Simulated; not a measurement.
**Response to strain in CdCu2GeSe4**

The reference is CdCu2GeSe4 (space group I-42m, No. 121; a = 5.7302 Å, c = 11.0241 Å). Axes: x, y, z lie along a, b, c of the conventional cell.

Strains are applied to the cell and any free atomic positions relax.

Method: Kohn–Sham DFT with the PBEsol functional, run with PAW and 420 eV plane waves, no spin-orbit coupling.

Notes on the quantities. energy relative to the base: free energy F; pressure: mean of the normal stresses, compression positive.

```tsv
change	volume per atom	energy relative to the base	pressure
base	22.62 Å³	0 meV/atom	0.0 GPa
uniaxial strain ε_zz = +0.75 %	22.79 Å³	+0.3 meV/atom	-0.5 GPa
uniaxial strain ε_zz = +1.50 %	22.96 Å³	+1.3 meV/atom	-0.9 GPa
uniaxial strain ε_zz = +2.25 %	23.13 Å³	+2.9 meV/atom	-1.4 GPa
uniaxial strain ε_zz = +3.00 %	23.30 Å³	?	?
```

Problem. Some entries are withheld; estimate them.

Solution. 
- uniaxial strain ε_zz = +3.00 %, energy relative to the base: +5.1 meV/atom
- uniaxial strain ε_zz = +3.00 %, pressure: -1.8 GPa

The mesh was chosen for an insulator and is coarse for the gapless case. No phonon test of stability was made. All final runs are without spin polarisation.
